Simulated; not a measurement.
Checking a run of the unnamed code on TiB₂ (P1, 3 atoms in the cell). The aim is a self-consistent single point with DFT, PBE, plane waves, PAW files.

Cell that was meant: a = 3.0259 Å, b = 3.0259 Å, c = 3.2288 Å, α = 90.00°, β = 90.00°, γ = 120.00°.

Part of the input:

Unnamed-code input:
```yaml
    - { symbol: B, position_ang: [-0.00769040, 1.73538180, 1.61286425] }
    - { symbol: B, position_ang: [1.49301958, 0.89310613, 1.61660316] }
kpoints:
  mp_grid: { grid: [1, 1, 1] }
hamiltonian:
  xc: pbe
  pseudopotentials: { paw: { folder: ./paw }, kind: paw }
```

The program printed (abridged):

```
WARN basis.ecutwfc = 420 eV, the default
Pseudopotentials: kind: paw
Pseudopotential: Ti, paw, valence charge 12
   [... lines left out ...]
Bands: 13, of which v1, the nominal top of the filled ones, is band 9 counted from 1 (8 counted from 0)
Symmetry: 1 space group operations
Space group: P1 (ITA 1), of the structure as read, at distance tolerance 2.9e-5 Å
k-points: 1
Initial density: superposition of atomic densities (chi_scale 0.1, normalization cell, long waves kept (reshape's long-wave potential 0.00 eV rms))
Initial wavefunctions: pseudopotential atomic-orbital guess
Eigensolver: davidson
Functional: x = pbe(κ = 0.804, μ = 0.2195149727645171), c = pbe(β = 0.06672455060314922)
SCF iter   1: F=—  HF=-2806.785368 eV  |F-HF|=—  |Δ(HF+E_count)|=         —  Δρ=1.14e-1  dr2=2.78e0  ethr=3.10e-3  ⟨swp⟩=5.0  Hψ=64  notcnv=0
all-band conjugate gradients solve this SCF's bands
preconditioner: auto → none
SCF iter   2: F=—  HF=-2806.297581 eV  |F-HF|=—  |Δ(HF+E_count)|=   4.88e-1  Δρ=5.19e-2  dr2=5.02e-1  ethr=3.10e-3  ⟨swp⟩=3.0  Hψ=31  notcnv=0
   [... lines left out ...]
SCF iter   5: F=—  HF=-2806.230132 eV  |F-HF|=—  |Δ(HF+E_count)|=   6.43e-4  Δρ=1.44e-3  dr2=4.62e-4  ethr=2.01e-5  ⟨swp⟩=2.0  Hψ=16  notcnv=0
SCF iter   6: F=—  HF=-2806.230048 eV  |F-HF|=—  |Δ(HF+E_count)|=   8.44e-5  Δρ=3.17e-4  dr2=2.43e-5  ethr=2.57e-6  ⟨swp⟩=2.0  Hψ=17  notcnv=0
SCF iter   7: F=—  HF=-2806.230032 eV  |F-HF|=—  |Δ(HF+E_count)|=   1.58e-5  Δρ=4.49e-5  dr2=3.09e-7  ethr=1.35e-7  ⟨swp⟩=2.0  Hψ=17  notcnv=0
SCF iter   8: F=-2806.230032 eV  HF=-2806.230032 eV  |F-HF|=1.05e-8  |Δ(HF+E_count)|=   4.38e-9  Δρ=7.41e-6  dr2=1.60e-8  ethr=5.56e-10  ⟨swp⟩=5.0  Hψ=62  notcnv=0
SCF 1 converged in 8 iterations: F = -2806.230032 eV  dr2 = 1.60e-8
Free energy (F): -2806.230032 eV
Internal energy: -2806.230032 eV  (E = F + TS)
E sigma→0 (E₀):  -2806.230032 eV
Fermi energy:    15.618678 eV
--- Forces (eV/Å), atoms counted from 1 ---
  atom   1  Ti    -0.67953471     0.18573137     0.01621428
  atom   2  B      0.07927543     0.48062414     0.01444648
  atom   3  B      0.60025727    -0.66637344    -0.03066112
--- Stress (GPa, compression-positive) ---
       16.700655       0.232238      -0.004447
        0.232247      18.278763       0.002166
       -0.004449       0.002165      33.782928
  P = ⅓ Tr σ = 22.9208 GPa (229.208 kbar)
  The stress holds the Pulay correction. Without it, at fixed plane waves, as pw.x and ABINIT print it: P = 22.7650 GPa
```

### Question
Is this run sound? If not, what is wrong?

### Answer
The run is not sound. The fault is a single k-point for a small metallic cell. One k-point cannot sample the Fermi surface of a small cell. To fix it, use a converged k-point mesh. The run converged in 8 iterations without an error; against the sound input the free energy goes up by 2.82 eV/atom, the pressure goes from 1.06 to 22.92 GPa and the largest force goes from 0.721 to 0.897 eV/Å.

The sound input it was made from differs as follows (other fixes are possible):
```diff
-  mp_grid: { grid: [1, 1, 1] }
+  mp_grid: { grid: [12, 12, 10] }
```

With that input, the run converged in 7 iterations: free energy E − TS (on the zero of these files) -2814.6754 eV; Fermi level (on the code's own zero) 15.16 eV; pressure 1.06 GPa; largest force (vector length) 0.721 eV/Å (DFT, PBE, plane waves, PAW files).

On the sound input: the starting cell comes from a database of computed structures (which also holds hypothetical and non-ambient phases and stackings), without a prior relaxation at this level. Its atoms were displaced at random from the sites of space group no. 191. Spin polarisation is off. The unnamed code's pressure includes its estimate of the finite-basis (Pulay) stress.
